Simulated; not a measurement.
**Worked example: self-consistent single point of SiSnPt₅ (P4/mmm, 7 atoms in the cell) in the unnamed code**

Level of theory: LDA (PW92), PAW files made with PBE (plane waves; the unnamed code).

Input:

Unnamed-code input:
```yaml
crystal:
  lattice:
    - [4.04671800, 0.00000000, 0.00000000]
    - [0.00000000, 4.04671800, 0.00000000]
    - [0.00000000, 0.00000000, 7.15583000]
  atoms:
    - { symbol: Si, position: [0.00000000, 0.00000000, 0.50000000] }
    - { symbol: Sn, position: [0.50000000, 0.50000000, 0.00000000] }
    - { symbol: Pt, position: [0.00000000, 0.50000000, 0.29555000] }
    - { symbol: Pt, position: [0.00000000, 0.50000000, 0.70445000] }
    - { symbol: Pt, position: [0.50000000, 0.00000000, 0.29555000] }
    - { symbol: Pt, position: [0.50000000, 0.00000000, 0.70445000] }
    - { symbol: Pt, position: [0.00000000, 0.00000000, 0.00000000] }
basis:
  ecutwfc: 420.0
kpoints:
  mp_grid:
    grid: [5, 5, 3]
hamiltonian:
  xc: lda
  pseudopotentials:
    paw: { folder: ./paw }
    kind: paw
scf:
  occupations:
    method: fermi_dirac
    width: 0.05
output:
  forces: true
  eigenvalues: true
  stress: true
```

Log, with long lists cut:

```
WARN dft: RAYON_NUM_THREADS=1 ignored (pool sized by the plan → 1); use --threads N
Pseudopotentials: kind: paw
Pseudopotential: Si, paw, valence charge 4
Pseudopotential: Sn, paw, valence charge 14
Pseudopotential: Pt, paw, valence charge 18
Crystal: 7 atoms, lattice volume = 117.183 Å³
Basis set: ecut = 420 eV, 2311 PW (Γ)
Bands: 65, of which v1, the nominal top of the filled ones, is band 54 counted from 1 (53 counted from 0)
Symmetry: 16 space group operations
Space group: P4/mmm (ITA 123), of the structure as read, at distance tolerance 4.9e-5 Å
k-points: 12 of 75
PAW frozen core: Si, regenerated for the run's functional, and the local potential with it
PAW frozen core: Sn, regenerated for the run's functional, and the local potential with it
PAW frozen core: Pt, regenerated for the run's functional, and the local potential with it
Initial density: superposition of atomic densities (chi_scale 0.1, normalization cell, long waves kept (reshape's long-wave potential 0.05 eV rms))
Initial wavefunctions: pseudopotential atomic-orbital guess
Eigensolver: davidson
Functional: x = slater, c = lda
SCF iter   1: F=—  HF=-67726.361293 eV  |F-HF|=—  |Δ(HF+E_count)|=         —  Δρ=9.42e-2  dr2=1.26e1  ethr=3.10e-3  ⟨swp⟩=6.0  Hψ=2866  notcnv=0
all-band conjugate gradients solve this SCF's bands
preconditioner: auto → Kerker (q_TF=auto, 2.691 Å⁻¹)
SCF iter   2: F=—  HF=-67723.875896 eV  |F-HF|=—  |Δ(HF+E_count)|=    2.49e0  Δρ=4.59e-2  dr2=3.12e0  ethr=3.10e-3  ⟨swp⟩=2.0  Hψ=1260  notcnv=0  defer=40
preconditioner: auto → Resta (q_TF=auto, 2.691 Å⁻¹)
SCF iter   3: F=—  HF=-67723.094761 eV  |F-HF|=—  |Δ(HF+E_count)|=   7.81e-1  Δρ=6.34e-3  dr2=4.39e-2  ethr=2.89e-3  ⟨swp⟩=2.0  Hψ=1151  notcnv=0  defer=40
SCF iter   4: F=—  HF=-67723.084728 eV  |F-HF|=—  |Δ(HF+E_count)|=   1.00e-2  Δρ=8.36e-4  dr2=9.03e-4  ethr=4.07e-5  ⟨swp⟩=2.2  Hψ=1350  notcnv=0  defer=39
SCF iter   5: F=—  HF=-67723.084534 eV  |F-HF|=—  |Δ(HF+E_count)|=   1.94e-4  Δρ=2.55e-4  dr2=8.00e-5  ethr=8.36e-7  ⟨swp⟩=2.0  Hψ=1147  notcnv=0  defer=39
SCF iter   6: F=—  HF=-67723.084508 eV  |F-HF|=—  |Δ(HF+E_count)|=   2.60e-5  Δρ=5.53e-5  dr2=2.67e-6  ethr=7.41e-8  ⟨swp⟩=2.0  Hψ=1128  notcnv=0  defer=39
SCF iter   7: F=—  HF=-67723.084507 eV  |F-HF|=—  |Δ(HF+E_count)|=   6.88e-7  Δρ=1.35e-5  dr2=2.17e-7  ethr=2.48e-9  ⟨swp⟩=2.3  Hψ=1173  notcnv=0  defer=39
SCF iter   8: F=-67723.084507 eV  HF=-67723.084507 eV  |F-HF|=5.41e-9  |Δ(HF+E_count)|=   1.80e-8  Δρ=3.11e-6  dr2=1.59e-8  ethr=9.26e-11  ⟨swp⟩=10.1  Hψ=3237  notcnv=0
SCF 1 converged in 8 iterations: F = -67723.084507 eV  dr2 = 1.59e-8
SCF converged after 8 iterations
Free energy (F): -67723.084507 eV
Harris-Foulkes:  -67723.084507 eV  (|F-HF|=5.41e-9)
Internal energy: -67723.075678 eV  (E = F + TS)
E sigma→0 (E₀):  -67723.080093 eV
Entropy (-TS):   -0.008829 eV (-1.261 meV/atom)
Fermi energy:    18.400767 eV
--- Per-component energies (eV) ---
  E_band       = -1018.981816
  E_kinetic    = 3199.307306
  E_local      = -9742.084406  (includes V_loc(G=0)·N_el)
  E_nonlocal   = 1225.693300
  E_hartree    = 3866.069548
  E_xc         = -1336.289554
  E_vxc        = -1485.254225  (∫ρ·V_xc dr)
  E_paw        = -50746.176976  (= ΣΔE_a)
  E_vpaw       = -1948.790143  (= ΣTr[D̂ρ^β])
  E_aug_tail   = 0.005593  (compensation charges beyond the density's cutoff)
  E_ewald      = -14192.429250
  E_core_change = 2.828762  (= ΣΔE_core)
  E_smearing   = -0.008829  (= −TS)
  E_closure    = 0.000000  (closes the sum)
  Σ components = -67723.084507   (vs F -67723.084507, Δ=0.00e0)
--- Forces (eV/Å), atoms counted from 1 ---
  atom   1  Si    -0.00000000     0.00000000     0.00000000
  atom   2  Sn     0.00000000     0.00000000     0.00000000
  atom   3  Pt     0.00000000     0.00000000     0.02466351
  atom   4  Pt     0.00000000     0.00000000    -0.02466351
  atom   5  Pt     0.00000000     0.00000000     0.02466351
  atom   6  Pt     0.00000000     0.00000000    -0.02466351
  atom   7  Pt     0.00000000     0.00000000     0.00000000
  max |Σ_I F_I| component: 6.94e-18 eV/Å
--- Stress (GPa, compression-positive) ---
      -16.694595       0.000000       0.000000
        0.000000     -16.694595       0.000000
        0.000000       0.000000     -15.350634
  P = ⅓ Tr σ = -16.2466 GPa (-162.466 kbar)
  The stress holds the Pulay correction. Without it, at fixed plane waves, as pw.x and ABINIT print it: P = -16.2812 GPa
--- Band table (eV; the first three rows and the last of 12) ---
  k-point 0: bands = ["-80.2123", "-80.2097", "-80.1983", "-80.1958", "-79.9537", "-34.4018", "-34.4018", "-34.3899", "-34.3899", "-34.3035", "-34.2683", "-34.2482", "-34.1995", "-34.1326", "-34.1326", "-34.1268", "-34.1268", "-34.0231", "-34.0231", [...]
  k-point 1: bands = ["-80.2122", "-80.2098", "-80.1983", "-80.1958", "-79.9537", "-34.3990", "-34.3990", "-34.3927", "-34.3927", "-34.3135", "-34.2679", "-34.2354", "-34.1999", "-34.1324", "-34.1324", "-34.1270", "-34.1270", "-34.0230", "-34.0230", [...]
  k-point 2: bands = ["-80.2110", "-80.2084", "-80.1996", "-80.1972", "-79.9538", "-34.3931", "-34.3926", "-34.3843", "-34.3812", "-34.3018", "-34.2734", "-34.2422", "-34.2026", "-34.1421", "-34.1415", "-34.1367", "-34.1357", "-34.0231", "-34.0219", [...]
  k-point 11: bands = ["-80.2059", "-80.2046", "-80.2034", "-80.2021", "-79.9538", "-34.4705", "-34.4548", "-34.2904", "-34.2864", "-34.2823", "-34.2763", "-34.2482", "-34.2417", "-34.2267", "-34.2232", "-34.0745", "-34.0694", "-34.0175", [...]
```

The run converged in 8 iterations.

The starting cell comes from a database of computed structures (which also holds hypothetical and non-ambient phases and stackings), without a prior relaxation at this level. Its lattice was rescaled by a random factor within 2.5 % of one. Spin-orbit coupling is off. Spin polarisation is off. With a pressure of about -16 GPa the cell is away from its equilibrium volume at this level. The unnamed code's pressure includes its estimate of the finite-basis (Pulay) stress.
